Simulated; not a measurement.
A short convergence ladder for NaHO (Cmcm, 6 atoms in the cell)

```xyz
6
Lattice="1.6792 -5.4349 0.0000 1.6792 5.4349 0.0000 0.0000 0.0000 3.3431" Properties=species:S:1:pos:R:3 pbc="T T T"
Na     1.6792     1.7467     0.8358
Na     1.6792    -1.7467     2.5073
H      1.6792     4.9788     0.8358
H      1.6792    -4.9788     2.5073
O      1.6792    -4.0167     2.5073
O      1.6792     4.0167     0.8358
```

Base method: LDA (PW92), default PAW files made with PBE (plane waves).

Base settings: basis.ecutwfc = 420 eV; kpoints.mp_grid.grid = 8 8 7; hamiltonian.xc = lda; hamiltonian.pseudopotentials = {kind: paw} (the program's default PAW files); scf.occupations.method = fixed.

Core times come from one kind of shared machine, to one figure; runs under 30 s give none.

**Zone-centre phonons against the cutoff**

In this ladder: phonons.method = dfpt; phonons.dielectric = true; phonons.rigid_motions = translations.

The mesh stays at the base's, so the ladder's end is converged at best in this setting alone.

Frequencies are those of the unrelaxed cell, without the LO-TO term of polar crystals.

Only quantities that move along the ladder and can be compared are tabulated.

ε∞ and Born charges come from denser meshes that the program picks itself.

```csv
basis.ecutwfc,highest zone-centre frequency (cm⁻¹),lowest optical frequency (cm⁻¹),largest Born charge (mean of the diagonal) (e),core time / last (rough)
210 eV,3703.0,53.8,1.297,0.7
295 eV,3739.9,99.2,1.322,0.8
355 eV,3800.4,92.5,1.323,0.8
420 eV,3816.8,94.8,1.325,1
```

Coarsest basis.ecutwfc that holds the highest zone-centre frequency within 10 cm⁻¹: not settled: the last two steps still differ by 16 cm⁻¹, over half the tolerance, so the ladder does not show it.

Coarsest basis.ecutwfc that holds the lowest optical frequency within 5 cm⁻¹ of the last step, with all finer ones: 295 eV; the step before is off by 41 cm⁻¹.

Coarsest basis.ecutwfc that holds the largest Born charge (mean of the diagonal) within 0.01 e of the last step, with all finer ones: 295 eV; the step before is off by 0.027 e.

On the base run: the starting cell comes from a database of computed structures (which also holds hypothetical and non-ambient phases and stackings), without a prior relaxation at this level. Its lattice was rescaled by up to half a per cent.

Keys are those of the program.
